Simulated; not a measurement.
L1₂ (Cu3Au-type) Pd₃Fe, treated with RPBE (PAW).

Numerical settings: plane-wave cutoff 520 eV, 14×14×14 k mesh, Fermi–Dirac smearing 0.05 eV, spin-polarised with parallel moments, scalar-relativistic PAW data made under PBE.

The cell is scaled about its equilibrium volume:

```csv
V (Å³/atom),P (GPa),moment (μB per cell of 4 atoms)
14.218,11.07,4.27
14.521,6.93,4.28
14.823,3.28,4.30
15.126,0.06,4.31
15.428,-2.79,4.32
15.731,-5.29,4.33
16.033,-7.49,4.34
```
